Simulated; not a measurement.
## SiC, response to strain

Start from SiC in the wurtzite structure (space group P6_3mc, No. 186; a = 3.0564 Å, c = 5.0158 Å). Axes: x lies along a and z along c of the hexagonal cell.

Strains are applied to the cell and any free atomic positions relax; under biaxial strain the out-of-plane vector relaxes too.

The values are results of LDA, PAW, 420 eV (scalar-relativistic without spin-orbit coupling), not measurements.

Candidates:
(a) biaxial strain +3.00 %, plane normal [001], relaxed out of plane
(b) biaxial strain +2.40 %, plane normal [001], relaxed out of plane
(c) biaxial strain +0.60 %, plane normal [001], relaxed out of plane

Notes on the quantities. in-plane stress: mean in-plane stress (compression positive).

Question: Order them by in-plane stress, lowest first.

Answer: (a) biaxial strain +3.00 %, plane normal [001], relaxed out of plane (-16.5 GPa), (b) biaxial strain +2.40 %, plane normal [001], relaxed out of plane (-13.6 GPa), (c) biaxial strain +0.60 %, plane normal [001], relaxed out of plane (-3.7 GPa)

Stability against distortions was not tested.
